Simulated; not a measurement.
Partial pair distribution functions of a relaxed model of amorphous alumina (Al24O36), broadened by 0.06 Å; density 2.88 g/cm³. These are PBE, scalar-relativistic without spin-orbit coupling (plane waves to 420 eV, PAW) values and carry that method's errors.

A CHGNet melt-quench gave the starting glass, which DFT then relaxed. O atoms were pushed apart under 1.9 Å during the dynamics, to hinder bonds among them. The hot cell started wider than the set density and was brought back towards it in steps. It is the lowest in DFT energy of 2 quenches. It is a model cell: composition and starting density were chosen by hand, and all elements were melted together. No dispersion term was used. A short ab initio anneal came between quench and relaxation. Its density started from a set value of 2.97 and ended at 2.88 g/cm³. The quench (nominally 280 K/ps over its main leg) was far faster than any real one, so the model tends to hold more defects than a real film. One small periodic cell is one sample of the glass; other quenches scatter about these values. Volume and shape were free in the relaxation.

```csv
r (Å),g Al-O,g Al-Al,g O-O
1.50,0.00,0.00,0.00
1.60,0.19,0.00,0.00
1.70,3.14,0.00,0.00
1.80,9.04,0.00,0.00
1.90,6.09,0.00,0.00
2.00,2.20,0.00,0.00
2.10,0.70,0.00,0.00
2.20,0.17,0.00,0.00
2.30,0.00,0.00,0.15
2.40,0.00,0.00,1.13
2.50,0.00,0.03,1.93
2.60,0.00,0.67,1.49
2.70,0.04,2.18,1.78
2.80,0.06,1.92,2.93
2.90,0.12,2.06,2.70
3.00,0.23,1.78,1.99
3.10,0.38,1.87,1.57
3.20,0.57,1.98,1.40
3.30,0.67,2.76,0.78
3.40,1.05,2.01,0.67
3.50,1.01,1.01,0.69
3.60,1.01,0.47,0.66
3.70,1.22,0.43,0.73
3.80,1.41,0.49,0.83
3.90,1.51,0.18,0.59
4.00,1.47,0.25,0.45
4.10,1.48,0.30,0.34
4.20,1.70,0.45,0.40
4.30,1.59,0.68,0.53
```

Within 2.28 Å each Al has 4.71 O neighbours on average.
